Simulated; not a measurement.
Start from TiC in the rock salt structure (space group Fm-3m, No. 225; relaxed with 0.1 eV smearing).

```yaml
crystal:
  lattice:
    - [0.00000, 2.16652, 2.16652]
    - [2.16652, 0.00000, 2.16652]
    - [2.16652, 2.16652, 0.00000]
  atoms:
    - { symbol: C, position: [0.00000, 0.00000, 0.00000] }
    - { symbol: Ti, position: [0.50000, 0.50000, 0.50000] }
```

Cartesian axes are those of the cell as printed.

Computed with Kohn–Sham DFT with the PBE functional, run with PAW and 420 eV plane waves, no SOC.

Before the change:

The shortest interatomic distance is 2.167 Å.

Perturbation: the cell is compressed by 0.51 % along y with no lateral relaxation; the atoms relax in the strained cell.

### Question
Predict the new shortest interatomic distance, stress and energy relative to the base.

### Answer
The shortest interatomic distance falls by 0.0110 Å to 2.155 Å; the stress (xx, yy, zz, yz, xz, xy; compression positive) amounts to (0.6, 2.7, 0.6, 0.0, 0.0, 0.0) GPa; the energy grows by 0.4 meV/atom.

No phonon test of stability was made. The final runs are not spin-polarised.
